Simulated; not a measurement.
A computed series for MoSi2: response to strain

Consider MoSi2 (space group I4/mmm, No. 139; a = 3.1740 Å, c = 7.7787 Å; relaxed with 0.1 eV smearing).

Strains are applied to the cell and any free atomic positions relax.

Method: LDA, PAW, cutoff 420 eV, spin-orbit coupling left out.

Candidates:
(a) isotropic strain +1.50 %
(b) isotropic strain +2.00 %
(c) isotropic strain −1.00 %
(d) isotropic strain −0.50 %
(e) isotropic strain −2.50 %

Notes on the quantities. energy relative to the base: free energy F.

Question: Order them by energy relative to the base, lowest first.

Answer: (d) isotropic strain −0.50 % (+2.1 meV/atom), (c) isotropic strain −1.00 % (+8.6 meV/atom), (a) isotropic strain +1.50 % (+18 meV/atom), (b) isotropic strain +2.00 % (+31 meV/atom), (e) isotropic strain −2.50 % (+56 meV/atom)

No phonon test of stability was made. The final runs are not spin-polarised.
